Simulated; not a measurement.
Base system: AlN in the rock salt structure (space group Fm-3m, No. 225; a = 4.0452 Å; a cell from a computed database, its experimental status unchecked). Axes: x, y, z lie along the cube axes.

One thing is altered: uniaxial strain ε_yy = +5.02 %, all other strain components held at zero, atoms relaxed at fixed cell.

Levels (PAW): PBEsol (420 eV, without spin-orbit coupling); r2SCAN (500 eV, spin-orbit coupling left out); HSE06 (420 eV, without spin-orbit coupling).

One geometry, relaxed with PBEsol, under each level:

| level | band gap | lowest conduction level above the VBM at special points | electron mass | hole mass | pressure |
|---|---|---|---|---|---|
| PBEsol | 3.76 eV | X 3.76 eV; M 4.22 eV; Γ 4.70 eV; N 5.45 eV | 0.55 mₑ along k, 0.33 mₑ across (at X) | 0.27 mₑ along y, 0.98 mₑ across (at Γ) | -106.8 kbar |
| r2SCAN | (withheld) | (withheld) | (withheld) | (withheld) | (withheld) |
| HSE06 | 5.14 eV | X 5.14 eV; M 5.62 eV; Γ 6.14 eV | – | – | – |

Task: Give the withheld r2SCAN results.

Result: 
- r2SCAN, band gap: 4.65 eV
- r2SCAN, lowest conduction level above the VBM at special points: X 4.65 eV; M 5.11 eV; Γ 5.48 eV; N 6.29 eV
- r2SCAN, electron mass: 0.54 mₑ along k, 0.33 mₑ across (at X)
- r2SCAN, hole mass: 0.27 mₑ along y, 0.97 mₑ across (at Γ)
- r2SCAN, pressure: -125.0 kbar

Single points use the geometry relaxed with PBEsol. Their cutoffs differ, which shifts pressures a little. The hybrid gap comes from the SCF mesh plus the semilocal run's edge points and a few special points and is an upper bound. Masses are band curvatures over ±0.01 Å⁻¹ around the edge. Along k means along the line from Γ to the band edge. No phonon test of stability was made. This is not the structure that AlN has at room temperature and ambient pressure. Labels are those of the standard path for the cell's own space group.
